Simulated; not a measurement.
(Ti,Al)C: Al3TiC4

A hypothetical 16-atom cell of (Ti,Al)C started in the rock salt structure, site fractions Ti 0.250, Al 0.750, short-range order -0.11 in the first shell of the mixed sites (0 is random, a negative value favours unlike neighbours), space group Cmmm at the end, an ordered arrangement that its symmetry holds.

These are r2SCAN (plane waves to 500 eV, PAW) values and carry that method's errors. No spin–orbit coupling; the runs are not spin-polarised. Its k-point mesh 6×6×6, Fermi–Dirac width 0.05 eV.

- volume per atom = 9.78 Å³
- Al–C bonds = 2.137 Å on average, from 2.124 to 2.143 (36)
- C–Ti bonds = 2.143 Å on average, from 2.137 to 2.146 (12)
- structure type after relaxation = still rock salt, slightly distorted: each metal atom has six C neighbours and each C six metal neighbours

```
CELL_PARAMETERS angstrom
      0.00000     4.31061     4.31061
      4.26028     0.02520     4.28541
      4.26028     4.28541     0.02520
ATOMIC_POSITIONS crystal
  Al 0.00000 0.00000 0.00000
  Al 0.00000 0.00000 0.50000
  Ti 0.00000 0.50000 0.00000
  Al 0.00000 0.50000 0.50000
  Al 0.50000 0.00000 0.00000
  Al 0.50000 0.00000 0.50000
  Ti 0.50000 0.50000 0.00000
  Al 0.50000 0.50000 0.50000
  C  0.25000 0.24915 0.25085
  C  0.25077 0.24923 0.74923
  C  0.24923 0.75077 0.25077
  C  0.25000 0.75085 0.74915
  C  0.75000 0.24915 0.25085
  C  0.75077 0.24923 0.74923
  C  0.74923 0.75077 0.25077
  C  0.75000 0.75085 0.74915
```
